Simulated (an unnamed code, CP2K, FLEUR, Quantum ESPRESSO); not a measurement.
# One structure in several programs: LaSi3Os (I4mm, 5 atoms in the cell)

Self-consistent single point.

```
LaSi3Os
1.0
   -2.14294     2.14294     4.98994
    2.14294    -2.14294     4.98994
    2.14294     2.14294    -4.98994
La Si Os
1 3 1
Direct
  0.99856   0.99856   0.00000
  0.41925   0.41925   0.00000
  0.26042   0.76042   0.50000
  0.76042   0.26042   0.50000
  0.65535   0.65535   0.00000
```

Shared settings, as the unnamed code writes them: kpoints.mp_grid.grid = 8 8 8; scf.occupations.method = gaussian; scf.occupations.width = 0.1 eV. Potentials and cutoffs stand in the table.

```csv
code,model,pressure (GPa),largest force (eV/Å),cutoff
FLEUR,"PBEsol, all-electron FLAPW (FLEUR), scalar-relativistic valence",–,0.037,Kmax 4 1/bohr
Quantum ESPRESSO,"PBEsol, SSSP 1.1.2 precision (PBE) pseudopotentials",-2.36,0.027,65 Ry
CP2K,"PBEsol, GPW, DZVP-MOLOPT-SR-GTH basis, GTH-PBE potentials (GTH_POTENTIALS)",-1.06,0.053,grid 500 Ry
unnamed code,"PBEsol, PAW files made with PBE",-2.70,0.039,420 eV
```

Size of the force on each atom (eV/Å): Sizes of forces hide their directions: on La1, Si3 and Si4, CP2K's forces point opposite to those of Quantum ESPRESSO and the unnamed code, so similar sizes there are no agreement.

| code | La1 | Si2 | Si3 | Si4 | Os5 |
|---|---|---|---|---|---|
| FLEUR | 0.032 | 0.029 | 0.037 | 0.037 | 0.011 |
| Quantum ESPRESSO | 0.026 | 0.014 | 0.027 | 0.027 | 0.014 |
| CP2K | 0.038 | 0.008 | 0.042 | 0.042 | 0.053 |
| unnamed code | 0.039 | 0.004 | 0.026 | 0.026 | 0.010 |

A dash marks a value that a program does not give, or that is left out as unsure.

On the unnamed code's run: spin-orbit coupling is off. Spin polarisation is off.

The spread over the programs that give each value: pressure within 1.64 GPa; largest force within 0.026 eV/Å.

CP2K uses small atom-centred bases, whose incompleteness enters pressures, forces and empty levels differently from a plane-wave cutoff. FLEUR treats all electrons, but the usual bases taken here (sphere radii, linearisation, local orbitals, empty states) were not tested for convergence, so the values are no reference for the others. The unnamed code's pressure is given at a fixed set of plane waves, as the other plane-wave codes print theirs. In the pressure, CP2K (by 1.47) lies more than 1 GPa from the median of the plane-wave programs.

The starting cell comes from a database of computed structures (which also holds hypothetical and non-ambient phases and stackings), without a prior relaxation at this level.

Keys are those of the unnamed code.
